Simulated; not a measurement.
The starting structures come from a database of crystals and need not be the phases stable at ambient conditions.

By PBEsol, the system below comes out a metal.

**Open channels of Co (P-3m1, not sure to be the ambient phase, 2 atoms a cell, 10.9 Å³ an atom, -10 GPa at this level) against energy**

Level of theory: PBEsol (plane waves, PAW).

Direction: normal of (100); mesh across the current 38×24; rigid bands, no spin-orbit coupling. The ferromagnetic order is imposed.

```
E − E_F (eV)  G/A, both spins (10¹⁵ S/m²)
------------  ---------------------------
-1.5                                  1.3
-1.3                                  1.7
-1.1                                  1.8
-0.9                                  1.9
-0.7                                    ?
-0.5                                  1.2
-0.3                                    ?
-0.1                                 0.98
0.1                                   1.1
0.3                                   1.2
0.5                                   1.2
0.7                                   1.3
0.9                                   1.5
1.1                                   1.6
1.3                                   1.5
1.5                                   1.0
```

### Question
Some entries are withheld; supply them.

### Answer

- -0.7, G/A, both spins (10¹⁵ S/m²): 2.2
- -0.3, G/A, both spins (10¹⁵ S/m²): 0.97
